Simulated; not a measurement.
## 5 layers of MgI2, started at parallel, no shift (MgI2 octahedral (1T); facing atoms over hollows or bridges)

Level of theory: PBE+D3(BJ) (plane waves to 420 eV, PAW). Scalar-relativistic, without spin–orbit coupling; PBE gaps are too small against experiment; with elements this heavy it can move edges by tenths of an eV. Its k-point mesh 9×9×1, Fermi–Dirac width 0.01 eV. A dipole correction is on.

The gap between facing atomic planes is 3.48, 3.48, 3.47, 3.49 Å and the step of the vacuum level across the stack (top less bottom) is 0.00 eV. The PBE gap over the mesh and listed points off it comes out as 3.58 eV, indirect (lowest direct gap 3.85 eV). The valence and conduction edges under the vacuum level of the lower face comes out as 6.33 and 2.75 eV.

```yaml
crystal:
  lattice:
    - [4.13330, 0.00000, 0.00000]
    - [-2.06665, 3.57955, 0.00000]
    - [0.00000, 0.00000, 47.40000]
  atoms:
    - { symbol: I, position: [0.66667, 0.33333, 0.17641] }
    - { symbol: Mg, position: [0.00000, 0.00000, 0.21183] }
    - { symbol: I, position: [0.33333, 0.66667, 0.24721] }
    - { symbol: I, position: [0.66667, 0.33333, 0.32065] }
    - { symbol: Mg, position: [0.00000, 0.00000, 0.35599] }
    - { symbol: I, position: [0.33333, 0.66667, 0.39130] }
    - { symbol: I, position: [0.66667, 0.33333, 0.46472] }
    - { symbol: Mg, position: [0.00000, 0.00000, 0.50005] }
    - { symbol: I, position: [0.33333, 0.66667, 0.53537] }
    - { symbol: I, position: [0.66667, 0.33333, 0.60862] }
    - { symbol: Mg, position: [0.00000, 0.00000, 0.64393] }
    - { symbol: I, position: [0.33333, 0.66667, 0.67928] }
    - { symbol: I, position: [0.66667, 0.33333, 0.75282] }
    - { symbol: Mg, position: [0.00000, 0.00000, 0.78820] }
    - { symbol: I, position: [0.33333, 0.66667, 0.82362] }
```
